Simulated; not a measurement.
Consider Se (space group P3_121, No. 152; made of chains).

```
Se
1.0
    4.03907     0.00000     0.00000
   -2.01954     3.49794     0.00000
    0.00000     0.00000     5.12041
Se
3
Cartesian
  0.50217   0.86978   2.56020
  3.03473   0.00000   4.26701
 -1.51737   2.62816   0.85340
```

Cartesian axes are those of the cell as printed.

Levels (PAW, earlier PAW set): PBEsol (420 eV, no spin-orbit coupling); HSE06+SOC (420 eV, spin-orbit coupling included).

Its gap is 0.39 eV with PBEsol and 1.02 eV with HSE06+SOC.

The change: uniaxial strain ε_yy = +1.56 %, all other strain components held at zero, atoms relaxed at fixed cell.

With PBEsol the gap becomes 0.45 eV.

Problem. If the HSE06+SOC correction stayed the same, what would the HSE06+SOC gap be, and what does the HSE06+SOC run give?

Solution. A rigid correction of +0.63 eV gives 1.08 eV. The HSE06+SOC run gives 1.07 eV, so the two effects roughly add.

Single points use the geometry relaxed with PBEsol. HSE06 was sampled on its mesh, a few special points and the semilocal edge points, so its gap is an upper bound. Differences between runs with and without spin-orbit coupling are approximate. No phonon test of stability was made. No dispersion term is included in the PBEsol runs.
